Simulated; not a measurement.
**BaTiO3: stress against strain**

BaTiO3 (cubic perovskite, Pm-3m, 12.986 Å³/atom at rest) under an equal strain ε in the (111) plane with the normal axis free, as in a coherent film. PBE in a plane-wave DFT program (PAW, default set), 420 eV, 8×8×8 Γ-centred mesh, Fermi-Dirac smearing 0.05 eV; ions are relaxed within the symmetry of each cell. Stress is positive for a compressed cell.

Here s stands for strain and y for stress xx.

```
strain (%)  stress xx (GPa)
----------  ---------------
-2.50                     ?
-1.00                  3.76
-0.50                  1.85
0.00                   0.00
0.50                  -1.77
1.00                  -3.49
```

Q: Fit y against s with a straight line, and predict the withheld value at s = -2.50.

A: Means: s 0, y 0.070. About the means, the sum of products is -9.0600 and the sum of squares of s is 2.5000; the slope is their ratio. Least squares gives y = 0.070 - 3.6240·s. Residuals (row less fit): 0.066, -0.032, -0.070, -0.028, 0.064; standard error 0.071 (degrees of freedom: 3). The slope gives the biaxial elastic modulus of this plane = 362 ± 4 GPa. At the withheld row, y = 0.070 - 3.6240 × (-2.5) = 9.130 GPa. The calculation gives 9.95 GPa, 0.820 GPa above the prediction (6.1 % of the range of y in the table). The row lies outside the fitted rows, so this is an extrapolation. From the scatter of the fitted rows alone, a prediction at this place has a standard error of 0.137 GPa, so the miss is 6.0 times that.

One order more, fitted to all 11 runs of the series, follows each within 0.01, so the miss is the next term of a smooth law. The primitive cell can neither tilt nor turn polar against its symmetry, as such crystals can under strain. BaTiO3 is here the ideal cubic form; the compound distorts at low or room temperature. Rows are the converged runs of the series near zero and its far end; series whose fitted rows scatter by over a few per cent of the range, as at a crossing or softening among them, aren't shown in this form. Most that stay on the fit to the last digits aren't either.
